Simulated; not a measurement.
For SrSnO3 (I4/mcm, No. 140; start mp-12867; another space group than a measured phase of this formula), LDA (plane waves, PAW) gives:

lattice parameter a: 5.601 Å
lattice parameter c: 8.168 Å

Problem. What does PBE-D3(BJ) (PAW) give for the same quantities?

Solution. 
- lattice constant a: 5.692 Å (goes up by 1.6 %)
- lattice parameter c: 8.293 Å (rises by 1.5 %)

Changes are worked out from the printed values.

Unless a cell is named, each level is at its own relaxed cell (LDA 12.81, PBE-D3(BJ) 13.43 Å³/atom).

Caveats: the relaxation could not lower the start's symmetry, so the cell can be a saddle point above a distorted one (LDA, PBE-D3(BJ)). The program's density-functional and Hartree–Fock values are scalar-relativistic unless marked +SOC, with PAW data made under PBE.

A start named mp-… is a Materials Project structure, which can be a computed phase never made.
